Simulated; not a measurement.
Starting structure for the (100) surface of silicon, 1 pair of surface atoms bonded, H on every dangling bond (bottom of the slab: built like the top, H on every dangling bond, free).

```yaml
crystal:
  lattice:
    - [7.73575, 0.00000, 0.00000]
    - [0.00000, 3.86787, 0.00000]
    - [0.00000, 0.00000, 31.50000]
  atoms:
    - { symbol: Si, position: [0.35077, 0.00000, 0.30464] }
    - { symbol: Si, position: [0.64923, 0.00000, 0.30464] }
    - { symbol: Si, position: [0.25000, 0.50000, 0.34806] }
    - { symbol: Si, position: [0.75000, 0.50000, 0.34806] }
    - { symbol: Si, position: [0.50000, 0.50000, 0.39147] }
    - { symbol: Si, position: [0.00000, 0.50000, 0.39147] }
    - { symbol: Si, position: [0.50000, 0.00000, 0.43488] }
    - { symbol: Si, position: [0.00000, 0.00000, 0.43488] }
    - { symbol: Si, position: [0.75000, 0.00000, 0.47829] }
    - { symbol: Si, position: [0.25000, 0.00000, 0.47829] }
    - { symbol: Si, position: [0.75000, 0.50000, 0.52171] }
    - { symbol: Si, position: [0.25000, 0.50000, 0.52171] }
    - { symbol: Si, position: [0.00000, 0.50000, 0.56512] }
    - { symbol: Si, position: [0.50000, 0.50000, 0.56512] }
    - { symbol: Si, position: [0.00000, 0.00000, 0.60853] }
    - { symbol: Si, position: [0.50000, 0.00000, 0.60853] }
    - { symbol: Si, position: [0.25000, 0.00000, 0.65194] }
    - { symbol: Si, position: [0.75000, 0.00000, 0.65194] }
    - { symbol: Si, position: [0.35077, 0.50000, 0.69536] }
    - { symbol: Si, position: [0.64923, 0.50000, 0.69536] }
    - { symbol: H, position: [0.29793, 0.00000, 0.25949] }
    - { symbol: H, position: [0.70207, 0.00000, 0.25949] }
    - { symbol: H, position: [0.29793, 0.50000, 0.74051] }
    - { symbol: H, position: [0.70207, 0.50000, 0.74051] }
```

Level of theory: PBE (plane waves to 420 eV, PAW).

Slab: 24 atoms, 15.2 Å thick at the start with caps and adatoms; k 4x7x1, smearing 0.025 eV, dipole-corrected; 4 atoms held, the rest relaxed; symmetry of the start imposed; no spin, no spin-orbit, no U. Held atoms (counted from 1): 9, 10, 11, 12.

Question: Which atoms move most when this structure relaxes, how far, and what energy is gained?

Answer: the energy falls by 0.99 eV. Moves over a fifth of the largest (Å, atoms counted from 1):

```tsv
atom	Δx	Δy	Δz
H21	-0.18	0.00	0.16
H22	0.18	0.00	0.16
H23	-0.18	0.00	-0.16
H24	0.18	0.00	-0.16
Si1	-0.05	0.00	0.15
Si2	0.05	0.00	0.15
Si19	-0.05	0.00	-0.15
Si20	0.05	0.00	-0.15
Si5	0.00	0.00	0.11
Si6	0.00	0.00	-0.11
Si15	0.00	0.00	0.11
Si16	0.00	0.00	-0.11
Si3	0.10	0.00	-0.01
Si4	-0.10	0.00	-0.01
Si17	0.10	0.00	0.01
Si18	-0.10	0.00	0.01
Si7	0.00	0.00	0.06
Si8	0.00	0.00	-0.06
Si13	0.00	0.00	0.06
Si14	0.00	0.00	-0.06
```

Path of the relaxation:

```csv
step,E − E_final (eV),largest force component (eV/Å)
1,0.994,1.601
2,0.044,0.267
3,0.002,0.052
4,0.000,0.020
```
